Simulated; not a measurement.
Cells marked so need not be the phases stable at ambient conditions, and some may be hypothetical.

By PBEsol, each system below comes out a metal.

Ballistic conductance counts the channels of both spins, as a mean over 0.1 eV about the Fermi level; spin-orbit coupling is left out. All three were run without spin polarisation, so any magnetic order in Mn is left out too.

A. SnSb (R-3m, rock salt, not sure to be the ambient phase, 2 atoms a cell, 28.4 Å³ an atom), current normal to (100)
B. TiTc (Pm-3m, CsCl type, not sure to be the ambient phase, 2 atoms a cell, 14.8 Å³ an atom, -5 GPa at this level), current normal to (110)
C. Mn (P6_3/mmc, hcp (Mg type), not sure to be the ambient phase, 2 atoms a cell, 10.8 Å³ an atom, -12 GPa at this level), current normal to (100)

**Question.** Put the candidates in order of ballistic conductance per area, lowest first, for PBEsol.

**Answer.** A (0.87 × 10¹⁵ S/m²), B (1.3 × 10¹⁵ S/m²), C (1.4 × 10¹⁵ S/m²)
